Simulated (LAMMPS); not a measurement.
Pressure dependence of Mo (bcc) at 1740 K, from the crystal.

Level of theory: MD with a machine-learned potential, pair style snap, file Mo_Zuo_JPCA2020.quadratic.snap; code LAMMPS.

| P (GPa) | state | volume | coordination number |
|---|---|---|---|
| 0 | crystal; no diffusion seen in 9.0 ps | 16.630 ± 0.004 Å³/atom | 14.0 (counted to 3.86 Å) |
| 2 | crystal; no diffusion seen in 9.0 ps | 16.452 ± 0.005 Å³/atom | 14.0 (counted to 3.86 Å) |
| 5 | crystal; no diffusion seen in 9.0 ps | 16.193 ± 0.003 Å³/atom | 14.0 (counted to 3.82 Å) |

Caution: a run this short can hold a crystal over, or a liquid under, the potential's own melting point, which these runs don't give.

Caution (row 2): enthalpy drifts somewhat during the constant-pressure average, though the crystal stays bcc.

Estimate the isothermal bulk modulus at zero pressure. A parabola P(ln V) through the three points gives −dP/d ln V = 180 GPa at zero pressure.

States go by the mean squared displacement: a species diffuses where it passes 1.5 Å², still rises and gives D over 1e-6 cm²/s; a crystal has left its structure where atoms lie 0.35 Å off their sites on average or a cubic box changes its shape by 3 %, or the axial ratios of another lie 8 % off the starting cell's, which the potential's own relaxation can also do.

Uncertainties are statistical and leave out the potential's own error.
